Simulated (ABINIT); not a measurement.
Band structure of FeTe2 (Pnnm, 6 atoms in the cell).

```
FeTe2
1.0
    5.24405     0.00000     0.00000
    0.00000     6.24277     0.00000
    0.00000     0.00000     3.87446
Fe Te
2 4
Cartesian
  0.00000   0.00000   0.00000
  2.62202   3.12139   1.93723
  1.17640   2.26481   0.00000
  4.06765   3.97796   0.00000
  3.79842   0.85657   1.93723
  1.44563   5.38620   1.93723
```

Computed with PBEsol, PAW (JTH v2.0 PBE PAW, files made for PBE) (plane waves; ABINIT 10.0.3).

Settings: pseudos = [Fe.GGA_PBE-JTH.xml, Te.GGA_PBE-JTH.xml]; ecut = 816 eV; pawecutdg = 1633 eV; ixc = -116133; occopt = 3; tsmear = 0.00367493 Ha; ngkpt = 3 3 4; nshiftk = 1; shiftk = 0 0 0; potentials = JTH v2.0 PBE PAW; kptopt = 1; nstep = 60; tolvrs1 = 1e-11.

The starting cell comes from a database of computed structures (which also holds hypothetical and non-ambient phases and stackings), without a prior relaxation at this level. Spin-orbit coupling is off. Spin polarisation is off, so a magnetic state, if there is one, cannot be reached. The potentials were made for another functional than the one used.

These are the values that this program gave, and no reference: the one-centre exchange-correlation terms come from a truncated expansion.

Levels in eV from the Fermi level, bands 25 to 32:
```csv
point,25,26,27,28,29,30,31,32
Γ,-1.01,-0.93,-0.61,-0.35,0.41,1.22,2.29,2.65
X,-0.91,-0.91,-0.76,-0.76,0.66,0.66,0.90,0.90
S,-0.82,-0.82,-0.71,-0.71,0.47,0.47,1.32,1.32
Y,-0.92,-0.92,-0.42,-0.42,1.11,1.11,1.63,1.63
Z,-0.96,-0.96,-0.58,-0.58,0.43,0.43,1.99,1.99
U,-1.44,-1.44,-0.74,-0.74,0.03,0.03,1.27,1.27
R,-0.76,-0.76,-0.73,-0.73,0.82,0.82,1.30,1.30
T,-1.13,-1.13,-1.08,-1.08,0.50,0.50,1.53,1.53
```

No band crosses the Fermi level by more than 0.03 eV along this path.
